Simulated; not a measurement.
Start from PbF$_{2}$ in the fluorite structure (space group Fm-3m, No. 225).

```
CELL_PARAMETERS angstrom
      0.00000     2.94934     2.94934
      2.94934     0.00000     2.94934
      2.94934     2.94934     0.00000
ATOMIC_POSITIONS crystal
  Pb 0.00000 0.00000 0.00000
  F  0.25000 0.25000 0.25000
  F  0.75000 0.75000 0.75000
```

Cartesian axes are those of the cell as printed.

All numbers come from an electronic-structure code, PBEsol, PAW, cutoff 420 eV, scalar-relativistic without spin-orbit coupling.

One thing is altered: the cell is compressed by 2.50 % along z with no lateral relaxation, atoms relaxed at fixed cell.

### Question
Predict the stress tensor and what it implies for the stiffness.

### Answer
Stress of the strained cell less that of the base (GPa, compression positive):
```
   1.59    0.00    0.00
   0.00    1.59    0.00
   0.00    0.00    2.93
```

Then −Δσ_ii/ε with ε = -0.0250 gives secant stiffness values (nonlinear terms included at this strain): C33 ≈ 117 GPa, C13 ≈ 63 GPa and C23 ≈ 63 GPa.

No phonon test of stability was made.
